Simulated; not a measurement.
Formation energy of the localised charge states of Zr on the Al site + N vacancy (Zr_Al+V_N) in wurtzite AlN (start: the Al site; N 1.91 Å away, along c; 96-site cell, 2×2×2 shifted sampling) against the Fermi level, Al-rich (Δμ(Al) = 0.00 eV, Δμ(N) = -2.74 eV, Δμ(Zr) = -1.95 eV, bounded by ZrAl3 (I4/mmm); only phases computed here count, gases as isolated molecules at 0 K). These are PBE, PAW (plane waves to 420 eV) values and carry that method's errors.

Charges with a result: +2, +1, 0, −1. Others weren't obtained, and one of them could lie lower, also by skipping a charge.

Cell and caveats: 96-site cell; 2×2×2 shifted k-points; host gap 4.03 eV; charged states image-corrected; corrections reach 1.1 eV, so highly charged states may be off by several tenths; flagged in the runs: a host whose relaxation on this sampling wasn't shown to rest, a strain field that reaches the edge of the cell.

```tsv
E_F − E_VBM (eV)	q = +2	q = +1	q = 0	q = −1
0.00	1.15	3.01	5.37	8.74
0.50	2.16	3.52	5.37	8.24
1.01	3.17	4.02	5.37	7.73
1.51	4.18	4.52	5.37	7.23
2.02	5.18	5.03	5.37	6.72
2.52	6.19	5.53	5.37	6.22
3.03	7.20	6.04	5.37	5.72
3.53	8.21	6.54	5.37	5.21
4.03	9.22	7.05	5.37	4.71
```

Crossings of the lowest lines: (+2/+1) at 1.86 eV; (+1/0) at 2.36 eV; (0/−1) at 3.37 eV.
